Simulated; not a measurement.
Rutile FeF2 was calculated with LDA (plane waves, PAW).

Run with plane-wave cutoff 520 eV, 8×8×10 k mesh (along the axes of the cell as run), Fermi–Dirac smearing 0.01 eV, spin-polarised with parallel moments, scalar-relativistic PAW data made under PBE.

A third-order Birch–Murnaghan fit to the energies gives V0 = 11.136 Å³/atom, B0 = 124 GPa, B′ = 5.1.

```tsv
V (Å³/atom)	P (GPa)
10.690	___
10.913	___
11.136	0.00
11.358	___
11.581	___
```

**Question.** Estimate the withheld pressures from this fit; the answers are the runs' own values.

**Answer.** 
- 10.690, P (GPa): 5.62
- 10.913, P (GPa): 2.62
- 11.358, P (GPa): -2.34
- 11.581, P (GPa): -4.41

The formula P = (3/2) B0 (x^(7/3) − x^(5/3)) [1 + (3/4)(B′ − 4)(x^(2/3) − 1)] with x = V0/V meets the computed pressures within 0.03 GPa when these rounded values are put in.

Shape and atoms are relaxed at each volume.

Note: the parallel moments were assumed, whereas real FeF2 is antiferromagnetic at low temperature; the relaxation could not lower the start's symmetry, so the cell can be a saddle point above a distorted one; the volume lies 8 % below that of the published cell, and the shape is far off too: the relaxed cell has a = 4.935 Å and c = 2.743 Å, with c much shorter and a longer than in real FeF2; this level with parallel moments leaves the solid without a gap, although one is measured. The fit therefore describes this collapsed metallic state, not the real insulator.
